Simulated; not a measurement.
GaP in the zinc blende type, held in plane at the (001) lattices named and relaxed along the normal at PBE; tensile side. Left out are strains over 5 %, unequal in-plane strains and gaps under 0.1 eV.

Values marked by level come from PBE (plane waves to 420 eV, PAW); HSE06 (plane waves to 420 eV, PAW). Geometries and values that name no level are of the first. Spin–orbit coupling is left out; PBE gaps are too small against experiment. HSE06 ran on meshes of its own (5×5×4); its edges and gaps are taken over the mesh and over extra points off it, mostly where PBE has its edges.

```csv
in-plane lattice of,in-plane strain (%),HSE06 gap (eV)
AlP,0.04000,2.32
GaP +1 %,1.010,2.21
AlP +1 %,1.040,2.20
GaAs -3 %,1.250,2.17
Si +2 %,1.360,2.15
GaP +2 %,2.010,2.04
GaAs -2 %,2.300,2.00
Si +3 %,2.350,withheld
GaAs -1 %,3.340,1.84
AlAs,4.050,1.73
GaAs,4.380,1.67
```

Q: Fit y = a + b x to the rows shown by least squares, with x the second column and y the third, and predict the withheld row.

A: The fit gives a = 2.352 and b = -0.154, with a root-mean-square miss of 0.011 on the rows shown. At x = 2.350 it predicts 1.99; the run gives 1.99, a miss of 0.00.
